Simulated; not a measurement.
# Rh, response to strain

Take Rh in the fcc (Cu type) structure (space group Fm-3m, No. 225; a = 3.832 Å; relaxed with 0.1 eV smearing) as the base. Axes: x, y, z lie along the cube axes.

Strains are applied to the cell and any free atomic positions relax.

Level of theory: PBE, PAW, 420 eV (no spin-orbit coupling).

Notes on the quantities. energy relative to the base: free energy F.

```tsv
uniaxial strain ε_zz (%)	energy relative to the base (meV/atom)
-3	17.1
-2.5	11.7
-2	?
-1.5	4.1
-1	1.8
-0.5	0.5
0	0.0
```

### Question
Fit ΔE = Aε² + Bε³ (ε in %) to the rows shown and predict the withheld row.

### Answer
Least squares on the printed values gives A = 1.75 and B = -0.051 meV/atom (largest residual 0.1 meV/atom); this predicts 7.4 meV/atom, and the run gives 7.4 meV/atom, in agreement.

Whether these cells are dynamically stable was not tested. The final runs are not spin-polarised.
